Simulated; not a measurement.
**A computed series for InP: carrier doping**

Start from InP in the zinc blende structure (space group F-43m, No. 216; a = 5.9595 Å).

Carriers are added at fixed cell with a uniform background; the Fermi–Dirac width is that of 300 K.

The values are results of PBE (PAW, no SOC), not measurements.

Candidates:
(a) holes 7.0×10^21 cm⁻³
(b) holes 1.0×10^21 cm⁻³
(c) electrons 1.0×10^22 cm⁻³

Notes on the quantities. Fermi level from band edge: Fermi level relative to the doped band's edge (positive inside the band; to 0.05 eV).

**Question.** Order them by Fermi level from band edge, lowest first.

**Answer.** (b) holes 1.0×10^21 cm⁻³ (+0.20 eV), (a) holes 7.0×10^21 cm⁻³ (+0.70 eV), (c) electrons 1.0×10^22 cm⁻³ (+1.85 eV)

Charged cell with a jellium background: band edges are those of the host's band count, energies are not comparable with the neutral cell, and many-body gap narrowing is missing. Stability against distortions was not tested.
